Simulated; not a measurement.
System: zinc-blende ZnO (metastable phase). Method: r²SCAN50 (plane waves, PAW).

Run with plane-wave cutoff 520 eV, 8×8×8 k mesh, Fermi–Dirac smearing 0.01 eV, scalar-relativistic PAW data made under PBE.

The direct gap at Γ against volume; x = 100 ln(V/11.464 Å³). One gap is withheld.

```tsv
V (Å³/atom)	x	gap (eV)
10.891	-5.13	?
11.178	-2.53	5.960
11.464	0.00	5.881
11.821	3.07	5.783
12.038	4.89	5.725
```

Q: Fit a straight line to the rows shown, give the volume deformation potential and predict the withheld gap.

A: Means of the 4 rows: x̄ = 1.357, ȳ = 5.8373 eV. Σ(x − x̄)(y − ȳ) = -1.0260 and Σ(x − x̄)² = 32.367, so the slope is -0.0317 eV per unit of x, and dE_g/d ln V = -3.2 eV. At x = -5.13: 5.8373 + (-0.0317) × (-5.13 − (1.357)) = 6.043 eV. The run gives 6.039 eV, 0.004 eV below the line.

Measured, for comparison: band gap 3.27 eV (temperature not stated, not corrected to a static lattice, thin film (phase not grown in bulk); the source names no primary; as tabulated in Aras and Kılıç (2014), arXiv:1312.4272). Computed (rounded) less measured: band gap +2.60 eV.

Note: each row is a single point of the ideal zinc-blende cell, in which only the volume was changed.
